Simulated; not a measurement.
A 64-atom cell of (Al,Ga)N started in the zinc blende structure, site fractions Al 0.125, Ga 0.875, short-range order 0.00 among the nearest mixed sites of the first mixed sublattice (0 is random, a negative value favours unlike neighbours), space group P1 at the end. The mixed sublattice has 32 sites.

The mixing enthalpy is taken against the end members in the zinc blende type (which need not be the stable form of AlN and GaN), relaxed in the same cell and mesh.

Computed with PBE (plane waves to 420 eV, PAW). Spin–orbit coupling is left out; PBE gaps are too small against experiment. Its k-point mesh 2×2×2 shifted by 0.5, 0.5, 0.5, Fermi–Dirac width 0.01 eV.

| cell | energy at zero smearing (eV) |
|---|---|
| AlN | -29574.748 |
| GaN | -133373.047 |
| AlGa7N8 | -120398.190 |

Work out the mixing enthalpy per mixed site and the interaction parameter Ω of a regular solution.

With x = 28/32 of the second end member, ΔH = [-120398.190 − 4/32 × (-29574.748) − 28/32 × (-133373.047)] / 32 = 2.2 meV against the separate end members. Ω = ΔH / x(1 − x) = 20 meV.
